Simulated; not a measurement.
DFT, PBE, plane waves, the program's default PAW files, spin-polarised: hcp Gd, atoms displaced (Gd16), 16 atoms, spin-polarised from a ferromagnetic start (7 μB on Gd). Basis and mesh were picked for this test and aren't claimed converged.

```yaml
cell: 7.27, 7.27, 11.57 Å; 90, 90, 120°
distance_to_the_nearest_atom: 3.49 to 3.57 Å
task: single point
k mesh: 3×3×2
hamiltonian.xc: pbe
kind_of_files: paw
scf.occupations.method: fermi_dirac
scf.occupations.width: 0.1 eV
output.forces: true
magnetization.spin_polarized: true
memory maximum (--max-ram): 600GiB
accuracy: medium (default)
basis.precision: auto (default)
basis.xc_grid: 2 (default)
scf.eigensolver.kind: auto (default)
scf.mixing.algorithm: auto (default)
scf.mixing.preconditioner: auto (default)
scf.convergence.dr2_threshold: 1e-07 (default)
scf.lower_state_search: light (default)
k-points after symmetry (for each spin): 10
bands_at_the_start: 240
electrons: 288
plane waves at Γ: 10347
cutoff (eV): 420
FFT grid: 50×50×80
symmetry_operations: 1
```

Machine: one whole node with four NVIDIA GB200 cards and two Grace (Neoverse V2) sockets of 72 cores, of which 136 in all may be used; each card has its host threads on the socket beside it.

Times are medians of repeated runs, from launch to exit, start-up of the cards included. No other job ran on the node; its own services took about 4 cores, and under one core (or 1.5 %) of those that a run was pinned to. Unless noted, each process is bound to its own block of adjacent cores. The times hold for this build (release build for Arm (Neoverse V2), with CUDA, one process with threads). Scratch files lie in a memory file system.

Ways to run it, which agree within 1.0 meV/atom in energy, 10 meV/Å in forces (largest component), 0.020 μB/atom in magnetization, 0.020 μB/atom in absolute magnetization:
- 2 cards, 64 host threads
- 68 CPU threads, no card
- 1 card, 32 host threads
- 4 cards, 128 host threads
- 136 CPU threads, no card
- 1 card, 4 host threads
- 1 card, 8 host threads
- 1 card, 16 host threads

Rank these ways by time: what do one card, more cards and fewer host threads bring?

Soonest: 2 cards, 64 host threads, 4.3 s. Against it these are level within 8 % or the scatter of repeats: 1 card, 32 host threads. One card with 32 host threads against the best run on cores (136 CPU threads, no card, 12 s): 2.7× as fast. The job has 10 k-points to share out. 2 cards against one: level within 8 % or the scatter of repeats. 4 cards against one: 1.5× as long. Of the one-card time only 1.4 s lie in the program's phases; most of it is spent outside them. With 4 host threads in place of 32: 2.4× as long.

```tsv
way	wall time	in the phases	repeats	SCF iterations
2 cards, 64 host threads	4.3 s	0.86 s	3 runs within 4 %	14
1 card, 32 host threads	4.5 s	1.4 s	3 runs within 2 %	14
1 card, 16 host threads	5.4 s	1.4 s	3 runs within 2 %	14
4 cards, 128 host threads	6.9 s	0.81 s	3 runs within 5 %	14
1 card, 8 host threads	7.5 s	1.5 s	3 runs within 4 %	14
1 card, 4 host threads	11 s	1.5 s	3 runs within 3 %	14
136 CPU threads, no card	12 s	8.1 s	3 runs within 3 %	14
68 CPU threads, no card	12 s	9.5 s	3 runs within 1 %	14
```

Keys are those of the program.
